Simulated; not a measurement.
Consider Lu in the hcp (Mg type) structure (space group P6_3/mmc, No. 194; a = 3.5062 Å, c = 5.4820 Å; relaxed with 0.1 eV smearing). Axes: x lies along a and z along c of the hexagonal cell.

The values are results of PBE/PAW, no spin-orbit coupling, not measurements.

Base values:

| Property | Value |
|---|---|
| Pressure | 0.0 GPa |
| Shortest interatomic distance | 3.407 Å |
| Band gap | zero |

Now apply this change: biaxial strain +3.00 %, plane normal [001], relaxed out of plane (Cartesian); in-plane vectors clamped, the third vector and the atoms free.

### Question
What happens to the pressure, shortest interatomic distance, ratio −ε⊥/ε∥ and band gap?

### Answer
The pressure (mean of the normal stresses, compression positive) goes from zero to -2.0 GPa; the shortest interatomic distance rises by 0.008 Å to 3.415 Å; the ratio −ε⊥/ε∥ is 0.44; the band gap remains zero.

Both cells were relaxed with 0.1 eV smearing on a 19×19×11 k-mesh. The small rise in distance is about as large as the effect of these settings: with 0.05 eV smearing on a 15×15×9 mesh, the unstrained crystal relaxes to a shortest distance of 3.400 Å. The rise and the strain ratio are therefore rough.

Stability against distortions was not tested.
